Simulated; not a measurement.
# ZnS, response to strain

Base system: ZnS in the zinc blende structure (space group F-43m, No. 216).

```
ZnS
1.0
    0.00000     2.72175     2.72175
    2.72175     0.00000     2.72175
    2.72175     2.72175     0.00000
S Zn
1 1
Direct
  0.75000   0.75000   0.75000
  0.00000   0.00000   0.00000
```

Cartesian axes are those of the cell as printed.

Strains are applied to the cell and any free atomic positions relax; under biaxial strain the out-of-plane vector relaxes too.

Computed with PBE (plane waves to 420 eV, PAW, no spin-orbit coupling), earlier PAW set.

```json
[
 {"change": "base", "electron mass": "0.17 mₑ (at Γ)", "volume per atom": "20.16 Å³", "band gap": "2.01 eV"},
 {"change": "biaxial strain +2.45 %, plane normal [001], relaxed out of plane", "electron mass": "0.16 mₑ (at Γ)", "volume per atom": "20.56 Å³", "band gap": "1.81 eV"},
 {"change": "biaxial strain +3.05 %, plane normal [001], relaxed out of plane", "electron mass": "0.16 mₑ (at Γ)", "volume per atom": "20.64 Å³", "band gap": "1.77 eV"},
 {"change": "biaxial strain −2.89 %, plane normal [110], relaxed out of plane", "electron mass": "–", "volume per atom": "?", "band gap": "2.02 eV"},
 {"change": "isotropic strain −1.06 %", "electron mass": "0.17 mₑ (at Γ)", "volume per atom": "19.53 Å³", "band gap": "2.15 eV"},
 {"change": "uniaxial strain ε_yy = +2.46 %", "electron mass": "0.16 mₑ (at Γ)", "volume per atom": "20.66 Å³", "band gap": "1.88 eV"},
 {"change": "uniaxial strain ε_yy = +2.61 %", "electron mass": "0.16 mₑ (at Γ)", "volume per atom": "20.69 Å³", "band gap": "1.87 eV"},
 {"change": "uniaxial strain ε_zz = +0.65 %", "electron mass": "0.17 mₑ (at Γ)", "volume per atom": "20.29 Å³", "band gap": "1.98 eV"},
 {"change": "uniaxial strain ε_zz = +0.85 %", "electron mass": "0.17 mₑ (at Γ)", "volume per atom": "20.33 Å³", "band gap": "1.97 eV"},
 {"change": "tensor shear ε_xy = +0.46 %", "electron mass": "0.17 mₑ (at Γ)", "volume per atom": "20.16 Å³", "band gap": "1.99 eV"}
]
```

Problem. Some entries are withheld; estimate them.

Solution. 
- biaxial strain −2.89 %, plane normal [110], relaxed out of plane, volume per atom: 19.44 Å³

Masses are band curvatures over ±0.01 Å⁻¹ around the edge. Gaps are read on the SCF mesh and a high-symmetry path. Stability against distortions was not tested.

The program is a first-principles code.
